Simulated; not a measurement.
Structures of equal composition on the (115) surface of silicon: 2 pairs of surface atoms bonded, C on one of 6 surface atoms, Cl on every dangling bond; 2 pairs of surface atoms bonded, C on one of 6 atoms under the surface, Cl on every dangling bond. Each slab spans two 1x1 cells and holds one C atom, which replaces a Si atom, so energies per 1x1 cell are half of those per C atom. The slabs share one bottom face, and each structure is named by its start. These are constructed structures in small cells; real faces may alloy, dewet or reconstruct in larger ones, and not all known structures of the face are among them. Slabs of about 16 Å, Fermi-Dirac smearing of 0.025 eV. Bottom of the slabs: built like the top, H on every dangling bond, free. Relaxed from the named starts with such symmetry as they have, on meshes of like density; energies extrapolated to zero smearing; spin only where a row says so; no spin-orbit coupling, no U. Brackets mark spin-polarised runs, whose order is one that fits the cell. Where a second, spin-polarised start was run, the lower counts.

Level of theory: PBE (plane waves to 420 eV, PAW).

**Question.** Put the candidates in order of energy per 1x1 cell, lowest first, for PBE.

**Answer.** 2 pairs of surface atoms bonded, C on one of 6 atoms under the surface, Cl on every dangling bond (0.000 eV, gap 1.04 eV on the mesh), 2 pairs of surface atoms bonded, C on one of 6 surface atoms, Cl on every dangling bond (0.280 eV, gap 1.19 eV on the mesh)
